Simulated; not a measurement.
**BaS under a change: uniaxial strain ε_zz = −2.00 %**

Consider BaS in the rock salt structure (space group Fm-3m, No. 225; a = 6.331 Å). Axes: x, y, z lie along the cube axes.

One thing is altered: uniaxial strain ε_zz = −2.00 %, all other strain components held at zero; the atoms relax in the strained cell.

Level of theory: PBEsol, without spin-orbit coupling. Settings: 9×9×9 k-points, 0.05 eV Fermi–Dirac smearing.

| quantity | base | changed | shift |
|---|---|---|---|
| volume per atom | 31.73 Å³ | 31.09 Å³ | -0.635 Å³ |
| space group | Fm-3m (No. 225) | I4/mmm (No. 139) | – |
| shortest interatomic distance | 316.6 pm | 310.2 pm | -6.33 pm |
| energy relative to the base (free energy F) | 0 meV/atom | +4.5 meV/atom | +4.5 meV/atom |
| pressure (mean of the normal stresses, compression positive) | 0.01 GPa | 1.05 GPa | +1.04 GPa |
| band gap | 2.04 eV | 1.94 eV | -0.10 eV |
| gap character | – | indirect, Γ → M | – |
| smallest direct gap | 2.13 eV | 2.02 eV | -0.11 eV |
| electron mass | 1.3 mₑ along k, 0.32 mₑ across (at X) | 1.3 mₑ along k, 0.32 mₑ across (at M) | – |
| hole mass | – | 0.20 mₑ along z, 2.8 mₑ across (at Γ) | – |
| valence-band top at Γ (three highest levels, from the VBM) | 0.00, 0.00, 0.00 eV | 0.00, -0.08, -0.08 eV | – |
| stress (xx, yy, zz, yz, xz, xy; compression positive) | – | (0.37, 0.37, 2.39, 0.00, 0.00, 0.00) GPa | – |

Effective masses come from finite differences of ±0.01 Å⁻¹. Along k means along the line from Γ to the band edge. Whether these cells are dynamically stable was not tested. Labels are those of the standard path for the cell's own space group.
